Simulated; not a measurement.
Adsorption energy and surface dipole of Cl on the 1x1 (0001) surface of hcp Co, ferromagnetic, one in a 2x1 cell, started at the site 'top Co', worked from the runs' numbers; total energies count from the potentials' own zero.

Computed with PBE (plane waves to 420 eV, PAW).

Slab: 8 Co atoms, 6.0 Å thick at the start under the adsorbate (thin: gaps and levels are the slab's own); k 7x14x1, smearing 0.1 eV, dipole-corrected; 4 atoms held, the rest relaxed; symmetry of the start imposed; spin-polarised, no spin-orbit, no U, no dispersion correction. At the end it is bonded to Co. Along the short edge of the cell each Cl has its own images only one Co–Co spacing away, so the Cl atoms form crowded rows and repel each other strongly: the adsorption energy and dipole are those of such rows, not of a lone Cl. In PBE this state lies 0.07 eV over the lowest of the starts that converged ('hollow Co-Co-Co over Co at depth 2.0 Å').

```csv
quantity,value
slab with the adsorbate,-42086.651 eV
"clean slab, same cell and mesh",-41006.349 eV
"reference, ½ Cl2(g)",-1079.444 eV
area of the cell,10.76 Å²
change of the step from the bottom to the top vacuum level,0.546 eV
```

Q: What is the adsorption energy against this reference?

A: E(slab + adsorbate) − E(slab) − E(reference) = -0.86 eV, so in this state the adsorbate is more stable than in the reference, at a coverage of 9.29 a nm².

Q: What dipole does adsorption add to the slab along the outward normal (Helmholtz relation, ε₀ = 0.005526 e/(V·Å))?

A: p = −ε₀·A·ΔV = -0.032 e·Å = -0.16 D; its negative end points to the vacuum, which raises the vacuum level.
